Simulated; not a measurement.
Start from KF in the rock salt structure (space group Fm-3m, No. 225).

```yaml
crystal:
  lattice:
    - [0.00000, 2.71037, 2.71037]
    - [2.71037, 0.00000, 2.71037]
    - [2.71037, 2.71037, 0.00000]
  atoms:
    - { symbol: K, position: [0.00000, 0.00000, 0.00000] }
    - { symbol: F, position: [0.50000, 0.50000, 0.50000] }
```

Cartesian axes are those of the cell as printed.

Computed with PBE (PAW, no spin-orbit coupling).

Strains are applied to the cell and any free atomic positions relax; under biaxial strain the out-of-plane vector relaxes too.

One change was made to it. Results:

```csv
quantity,base,after
"pressure (mean of the normal stresses, compression positive)",0.0 kbar,-2.1 kbar
"valence-band top at Γ (three highest levels, from the VBM)","0.00, 0.00, 0.00 eV","0.00, -0.01, -0.01 eV"
band gap,5.96 eV,5.92 eV
volume per atom,19.91 Å³,20.06 Å³
```

Task: Which change produced these results?
(A) biaxial strain −1.50 %, plane normal [001], relaxed out of plane
(B) biaxial strain +3.00 %, plane normal [001], relaxed out of plane
(C) biaxial strain +2.00 %, plane normal [001], relaxed out of plane
(D) biaxial strain +0.50 %, plane normal [001], relaxed out of plane
(E) biaxial strain −0.50 %, plane normal [001], relaxed out of plane

Result: D, biaxial strain +0.50 %, plane normal [001], relaxed out of plane. For comparison, the band gap in the other runs: biaxial strain +2.00 %, plane normal [001], relaxed out of plane gives 5.79 eV; biaxial strain −0.50 %, plane normal [001], relaxed out of plane gives 6.00 eV; biaxial strain −1.50 %, plane normal [001], relaxed out of plane gives 6.06 eV; biaxial strain +3.00 %, plane normal [001], relaxed out of plane gives 5.70 eV.

No phonon test of stability was made.
